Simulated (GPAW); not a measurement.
**Short convergence ladders for Cd (P6_3/mmc, 2 atoms in the cell)**

```
CELL_PARAMETERS angstrom
      1.48553    -2.57301     0.00000
      1.48553     2.57301     0.00000
      0.00000     0.00000     5.60314
ATOMIC_POSITIONS crystal
  Cd 0.33333 0.66667 0.25000
  Cd 0.66667 0.33333 0.75000
```

Base method: PBE, GPAW PAW datasets PBE (gpaw-data 1.0.1) (plane waves; GPAW).

Base settings: mode = pw; ecut = 600 eV; xc = PBE; kpts = 7 7 3; mesh shift (steps) = 0 0 0; occupations.name = methfessel-paxton; occupations.width = 0.1 eV; occupations.order = 0; nbands = -8; symmetry.symmorphic = false.

Core times come from one kind of shared machine, to one figure; runs under 30 s give none.

**Zone-centre phonons against the cutoff**

In this ladder: symmetry.symmorphic = default; symmetry.tolerance = default; convergence.density = 1e-05 e/electron; symmetry.point_group = false; displacement = 0.02 Å.

The mesh stays at the base's, so the ladder's end is converged at best in this setting alone.

Frequencies are those of the unrelaxed cell, without the LO-TO term of polar crystals.

Only quantities that move along the ladder and can be compared are tabulated.

| ecut | highest zone-centre frequency (cm⁻¹) | core time / last (rough) |
|---|---|---|
| 300 eV | 95.4 | 0.2 |
| 420 eV | 92.2 | 0.4 |
| 600 eV | 93.9 | 0.5 |
| 900 eV | 94.5 | 1 |

Coarsest ecut that holds the highest zone-centre frequency within 2 cm⁻¹ of the last step, with all finer ones: 600 eV; the step before is off by 2.3 cm⁻¹.

**The force threshold of a relaxation**

On Cd (P-3m1, 2 atoms in the cell): one atom moved by 0.15 angstrom.

In this ladder: convergence.density = 1e-05 e/electron; optimizer = BFGS.

The mesh stays at the base's, so the ladder's end is converged at best in this setting alone.

Only quantities that move along the ladder and can be compared are tabulated.

```csv
fmax,free energy less the last step's (meV/atom),largest force left (eV/Å),relaxation steps
0.2 eV/Å,0.27,0.0446,2
0.05 eV/Å,0.27,0.0446,2
0.02 eV/Å,0.00,0.0030,3
0.005 eV/Å,0.00,0.0030,3
0.001 eV/Å,0.00,0.0009,4
```

Coarsest fmax that holds the largest force left within 0.005 eV/Å of the last step, with all finer ones: 0.02 eV/Å; the step before is off by 0.044 eV/Å.

Coarsest fmax that holds the free energy within 0.05 meV/atom of the last step, with all finer ones: 0.02 eV/Å; the step before is off by 0.27 meV/atom.

Two neighbours can agree and both be off: 0.2 eV/Å and 0.05 eV/Å differ by 0.00 meV/atom in the free energy, yet lie about 0.27 meV/atom from the last step.

On the base run: the starting cell has typed, rounded lattice constants, without a prior relaxation at this level. Its lattice was rescaled by up to half a per cent. Without a gap this mesh is coarse (it stands for a supercell whose shortest vector is 17 Å).
